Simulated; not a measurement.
The starting structures come from a database of crystals and need not be the phases stable at ambient conditions.

By PBEsol, the system below comes out a metal.

Number of open channels a spin (the run has no spin polarisation) at the Fermi level over the two-dimensional zone of Tl (Im-3m, bcc (W type), not sure to be the ambient phase, 1 atom a cell, 29.9 Å³ an atom), current along the normal of (110), in fractions of the in-plane reciprocal vectors; no spin-orbit coupling.

Level of theory: PBEsol (plane waves, PAW).

```
|333333963333333333366633333333|
|333333066333333333333333333333|
|333330033336666333333333399333|
|333303333333336663333333999333|
|390003333333333336633663993333|
|366033333333333333336666333333|
|333633333333333333333336633336|
|333333333333333333333336333336|
|333363333333333333333333333336|
|333363333333333333333333633333|
|333366333333333333333333363333|
|033336333333333333333333363333|
|333336333333333333333333366333|
|333333633333333333333333336333|
|363333333333333333333333336333|
|363333363333333333333333333333|
|363333663333333333333333333633|
|633333666333333333333333333663|
|333339936633663333333333330009|
|333399933333336663333333330333|
|333399333333333366663333003333|
|333333333333333333333660033333|
|333333333666333333333336933333|
|333333336333333033333363333333|
```
Scale: ten equal steps from 0 (start of '0') to 3 (end of '9'), in the order '0123456789'; x runs from -0.500 to 0.467, y from -0.500 (bottom) to 0.467 (top).

Task: The cell's area is 10.82 Å². Estimate the mean number of channels and the conductance per area of one spin.

Result: Mean 1.12 channels, 2 % of the zone closed; G/A = 3.874 × 10⁻⁵ S × 1.12 / 10.82 Å² = 0.40 × 10¹⁵ S/m².
